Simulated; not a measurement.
Step 2 of the relaxation of Li interstitial in wurtzite ZnO, charge +1: positions (Å) and forces (eV/Å). These are PBE, PAW (plane waves to 420 eV) values and carry that method's errors. 2×2×2 shifted k-points, no spin polarisation. The relaxation began from host sites, with small random moves. Other starts of this defect can end lower.

```
97
Lattice="9.8385 0.0000 0.0000 0.0000 11.3605 0.0000 0.0000 0.0000 10.5876" Properties=species:S:1:pos:R:3:forces:R:3 pbc="T T T"
Zn    -0.0116     1.8967     5.2981    0.0808    0.0630    0.0661
Zn    -0.0037     3.7957     2.6525    0.0174   -0.0617   -0.0907
Zn     1.6114     0.9265     2.6737   -0.6833    0.9913    0.8272
Zn     1.6453     4.7236     5.2784   -0.0588    0.0739    0.0415
O      0.0040     1.8741     1.9896    0.1082    0.0763    0.2554
O     -0.0023     3.7852     4.6450   -0.0113   -0.0452    0.0308
O      1.6624     0.9650     4.6830   -0.3099   -0.2840   -0.3525
O      1.6479     4.7171     2.0000   -0.0443   -0.0430   -0.0176
Zn     0.0026     1.8934    10.5873   -0.1211    0.1422   -0.0808
Zn    -0.0045     3.7864     7.9324    0.0168    0.0172   -0.0042
Zn     1.6391     0.9485     7.9517    0.0136    0.0261    0.0228
Zn     1.6325     4.7509    10.5785   -0.0842   -0.0323    0.0237
O      0.0054     1.8850     7.3096    0.0097   -0.0090   -0.0100
O     -0.0021     3.7840     9.9400    0.0727   -0.0567    0.0383
O      1.6520     0.9398    10.0039    0.3960   -0.2312    0.0616
O      1.6315     4.7363     7.2896    0.0109   -0.0450   -0.0455
Zn     0.0064     7.5793     5.2810   -0.0667   -0.1079   -0.0019
Zn     0.0005     9.4747     2.6382   -0.2673   -0.2070    0.1078
Zn     1.6350     6.6150     2.6436   -0.0606   -0.1662    0.0814
Zn     1.6346    10.4104     5.3140   -0.0539    0.1079    0.0780
O      0.0121     7.5794     1.9990   -0.0064    0.1777   -0.0045
O      0.0097     9.4735     4.6373   -0.0317    0.1158   -0.0816
O      1.6383     6.6276     4.6470    0.0105   -0.0567   -0.0170
O      1.7000    10.4480     2.0046    0.1634   -0.0080   -0.3796
Zn    -0.0072     7.5528    10.5827   -0.0409   -0.0674   -0.0616
Zn    -0.0065     9.4538     7.9213   -0.0830    0.0295   -0.0565
Zn     1.6356     6.6229     7.9194    0.0188   -0.0032    0.0578
Zn     1.5875    10.3660    10.5725   -0.7094   -0.2508   -0.8133
O      0.0009     7.5719     7.2869   -0.0352    0.0148   -0.0190
O     -0.0319     9.4482     9.9280    0.1959    0.0825    0.1729
O      1.6394     6.6317     9.9383   -0.0186    0.0752   -0.0445
O      1.6413    10.4140     7.3219   -0.0301    0.0387    0.0246
Zn     3.2820     1.8857     5.3013   -0.0879    0.3094    0.2427
Zn     3.2831     3.7690     2.6371   -0.0299    0.3547    0.1835
Zn     4.9818     0.9457     2.7104    0.4722    0.5851    0.5411
Zn     4.9154     4.7272     5.2867    0.0077    0.0492   -0.0518
O      3.3030     1.8809     1.9854   -0.1079   -0.9245   -0.0107
O      3.2759     3.7734     4.6438    0.0621   -0.0219   -0.0736
O      4.8892     0.9579     4.6852    0.4133   -0.2089   -0.1483
O      4.9103     4.7183     1.9962    0.0886   -0.0205   -0.0061
Zn     3.3006     1.9770    10.5747   -0.2465    0.9607   -0.8633
Zn     3.2749     3.7990     7.9151    0.0036    0.0710   -0.0433
Zn     4.9138     0.9474     7.9432    0.0173    0.0770   -0.0656
Zn     4.9316     4.7491    10.5784    0.0049    0.0501    0.0185
O      3.2766     1.8982     7.3183    0.0107   -0.0924    0.0535
O      3.2805     3.8369     9.9200    0.0153   -0.2598    0.1345
O      4.8852     0.9353     9.9925   -0.0096   -0.0926    0.0366
O      4.9202     4.7328     7.2840    0.0103   -0.0125    0.0559
Zn     3.2810     7.5606     5.2969    0.0057   -0.1760    0.0372
Zn     3.2313     9.4086     2.6758    0.4407   -0.9581    0.7013
Zn     4.9170     6.6207     2.6355    0.1544   -0.1487    0.0951
Zn     4.9240    10.4161     5.3106   -0.0957   -0.1277    0.0142
O      3.2787     7.5228     2.0021   -0.0514    0.5550   -0.0846
O      3.2519     9.4461     4.6857    0.2659    0.2616   -0.3397
O      4.9181     6.6256     4.6395   -0.0069   -0.0207    0.0066
O      4.8835    10.4466     2.0150   -0.6844    0.0161   -0.4497
Zn     3.2821     7.5648    10.5690   -0.0130   -0.3387    0.1062
Zn     3.2704     9.4618     7.9380    0.0627   -0.0811   -0.0905
Zn     4.9267     6.6219     7.9283   -0.0048    0.0155   -0.0635
Zn     4.9315    10.3935    10.5393    0.9901   -0.6607   -0.5963
O      3.2805     7.5729     7.2978    0.0075    0.0642    0.1067
O      3.2639     9.4523     9.9813    0.0593    0.4779    0.0888
O      4.9200     6.6351     9.9296    0.0420    0.0396    0.0779
O      4.9179    10.4165     7.3196   -0.0642   -0.0258    0.0288
Zn     6.5732     1.8978     5.3046   -0.0776    0.0854    0.0371
Zn     6.5673     3.7994     2.6450   -0.0573   -0.0358    0.0245
Zn     8.2005     0.9510     2.6431    0.0333    0.0014    0.0784
Zn     8.1941     4.7404     5.2787    0.0600    0.0306    0.0672
O      6.5556     1.8760     2.0092    0.0527    0.1721   -0.0800
O      6.5628     3.7879     4.6534   -0.0666   -0.1033   -0.0900
O      8.1975     0.9523     4.6560   -0.0046   -0.0773   -0.1102
O      8.1973     4.7425     2.0000    0.0378   -0.0987   -0.0486
Zn     6.5683     1.8943    10.5767    0.0598    0.0715    0.0639
Zn     6.5622     3.7956     7.9374   -0.0428   -0.0273   -0.0860
Zn     8.1981     0.9416     7.9314    0.0250    0.0162    0.0307
Zn     8.1959     4.7221    10.5747    0.0554    0.0297    0.0422
O      6.5570     1.8884     7.3078   -0.0855   -0.0109    0.0701
O      6.5573     3.7868     9.9387   -0.0708   -0.1491    0.0640
O      8.2035     0.9461     9.9465   -0.0764   -0.0269   -0.0146
O      8.1962     4.7259     7.2904    0.0255    0.0313   -0.0385
Zn     6.5590     7.5689     5.2756   -0.0184   -0.0120    0.0195
Zn     6.5366     9.4773     2.6298    0.2779   -0.2360    0.1053
Zn     8.1973     6.6296     2.6346    0.0098    0.0496    0.0434
Zn     8.1872    10.4111     5.2809    0.0910    0.0115    0.0203
O      6.5562     7.5794     1.9982   -0.0692    0.1310   -0.0427
O      6.5541     9.4754     4.6326   -0.1474    0.0402   -0.0343
O      8.1968     6.6321     4.6350    0.0732    0.0323    0.0298
O      8.1946    10.4171     1.9973    0.0542   -0.0493    0.0630
Zn     6.5713     7.5635    10.5755   -0.0357   -0.1039    0.0230
Zn     6.5675     9.4607     7.9256    0.0308   -0.0739   -0.1141
Zn     8.2023     6.6177     7.9271   -0.0464    0.0263   -0.0503
Zn     8.1884    10.4150    10.5847    0.0588    0.0725   -0.0457
O      6.5593     7.5738     7.2806    0.0404    0.0045    0.0282
O      6.5887     9.4483     9.9251   -0.4311    0.2138    0.1991
O      8.1934     6.6101     9.9320    0.0640    0.0536    0.0395
O      8.1941    10.4168     7.2846    0.0659   -0.0492   -0.0007
Li     3.3044     0.0504     1.2545   -0.0157   -0.0936    0.2564
```

The cell's energy here lies 0.50 eV above the relaxed end, reached after 5 steps.
